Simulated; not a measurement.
# A computed series for ZrS2: response to strain

Take ZrS2 in the CdI2 type structure (space group P-3m1, No. 164; a = 3.578 Å, c = 5.540 Å; layered, stacked along the Cartesian z axis) as the base. Axes: x lies along a and z along c of the hexagonal cell.

Strains are applied to the cell and any free atomic positions relax; under biaxial strain the out-of-plane vector relaxes too.

The values are results of DFT with PBEsol-D3(BJ), PAW potentials and a 420 eV plane-wave cutoff, no spin-orbit coupling, not measurements.

Candidates:
(a) strain tensor (xx, yy, zz, yz, xz, xy) = (+1.59, +0.10, −0.96, −0.53, −0.08, −0.03) %
(b) biaxial strain −0.84 %, plane normal [001], relaxed out of plane
(c) uniaxial strain ε_yy = −2.11 %

Before the change:

```
Property    Value
--------  -------
Band gap  0.29 eV
```

Q: Order them by band gap, highest first.

A: (a) strain tensor (xx, yy, zz, yz, xz, xy) = (+1.59, +0.10, −0.96, −0.53, −0.08, −0.03) % (0.30 eV), (b) biaxial strain −0.84 %, plane normal [001], relaxed out of plane (0.22 eV), (c) uniaxial strain ε_yy = −2.11 % (0.15 eV)

No phonon test of stability was made. A zero or small gap of ZrS2 can be the functional's error rather than a property of the material.
